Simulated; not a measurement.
Consider a 32-atom cell of (Al,Si)(N,C) started in the wurtzite structure, site fractions Al 0.750, Si 0.250, N 0.750, C 0.250, short-range order +0.06 among the nearest mixed sites of the first mixed sublattice (0 is random, a negative value favours unlike neighbours), space group P1 at the end. The two sublattices are not random relative to each other: every Si has only N as nearest neighbours and every C only Al, so the cell has no Si–C bonds, and its mixing enthalpy and gap belong to this arrangement, not to a random alloy. Its start:

```yaml
crystal:
  lattice:
    - [6.33638, 0.00974, 0.00685]
    - [-3.15973, 5.43656, -0.00986]
    - [0.01112, -0.01197, 9.91444]
  atoms:
    - { symbol: Al, position: [0.18268, 0.33786, 0.98314] }
    - { symbol: Al, position: [0.15144, 0.32835, 0.50612] }
    - { symbol: Al, position: [0.17124, 0.83570, 0.99554] }
    - { symbol: Si, position: [0.16478, 0.82498, 0.49929] }
    - { symbol: Al, position: [0.65728, 0.33620, 0.99967] }
    - { symbol: Si, position: [0.68403, 0.32981, 0.49773] }
    - { symbol: Al, position: [0.65997, 0.81857, 0.99516] }
    - { symbol: Al, position: [0.67051, 0.84596, 0.49973] }
    - { symbol: Si, position: [0.33428, 0.16682, 0.25228] }
    - { symbol: Al, position: [0.33475, 0.17077, 0.74363] }
    - { symbol: Si, position: [0.33260, 0.66407, 0.25024] }
    - { symbol: Al, position: [0.33533, 0.67185, 0.75351] }
    - { symbol: Al, position: [0.83078, 0.16602, 0.20174] }
    - { symbol: Al, position: [0.82998, 0.16629, 0.77060] }
    - { symbol: Al, position: [0.82958, 0.66321, 0.24071] }
    - { symbol: Al, position: [0.83187, 0.67290, 0.74684] }
    - { symbol: N, position: [0.19771, 0.34515, 0.20633] }
    - { symbol: C, position: [0.15889, 0.33375, 0.69634] }
    - { symbol: N, position: [0.18829, 0.84459, 0.20233] }
    - { symbol: N, position: [0.17085, 0.83686, 0.67063] }
    - { symbol: N, position: [0.63637, 0.32539, 0.20134] }
    - { symbol: N, position: [0.66477, 0.33347, 0.67002] }
    - { symbol: N, position: [0.63896, 0.81094, 0.20432] }
    - { symbol: C, position: [0.66501, 0.84123, 0.68886] }
    - { symbol: N, position: [0.33289, 0.15004, 0.43337] }
    - { symbol: N, position: [0.34021, 0.16140, 0.93764] }
    - { symbol: N, position: [0.31879, 0.67513, 0.42823] }
    - { symbol: N, position: [0.33394, 0.67208, 0.94973] }
    - { symbol: N, position: [0.82668, 0.17872, 0.42232] }
    - { symbol: C, position: [0.83578, 0.16826, 0.98179] }
    - { symbol: N, position: [0.84910, 0.65774, 0.43621] }
    - { symbol: C, position: [0.84067, 0.66586, 0.94261] }
```

The mixing enthalpy is taken against the end members in the wurtzite type (which need not be the stable form of CSi), relaxed in the same cell and mesh.

Calculation: PBE (plane waves to 420 eV, PAW). Scalar-relativistic, without spin–orbit coupling; PBE gaps are too small against experiment. Its k-point mesh 4×4×2, Fermi–Dirac width 0.01 eV.

```json
[
 {"end member": "AlN", "weight": "0.750", "volume per atom (Å³)": "10.65", "PBE gap (eV)": "4.03"},
 {"end member": "CSi", "weight": "0.250", "volume per atom (Å³)": "10.50", "PBE gap (eV)": "2.31"}
]
```

Question: Predict the alloy's volume, bond lengths, mixing enthalpy and gap.

Answer: 
* **volume per atom**: 10.68 Å³
* **Al–N bonds (within 1.22 times the sum of covalent radii)**: 1.980 Å on average, from 1.846 to 2.240 (32)
* **Al–C bonds (within 1.22 times the sum of covalent radii)**: 1.934 Å on average, from 1.878 to 2.247 (17)
* **N–Si bonds (within 1.22 times the sum of covalent radii)**: 1.818 Å on average, from 1.711 to 2.006 (16)
* **mixing enthalpy per site of the first mixed sublattice**: 574 meV
* **departure of the mean lattice parameter from Vegard's line**: +0.2 %
* **PBE gap over the mesh and listed points off it**: 0.75 eV
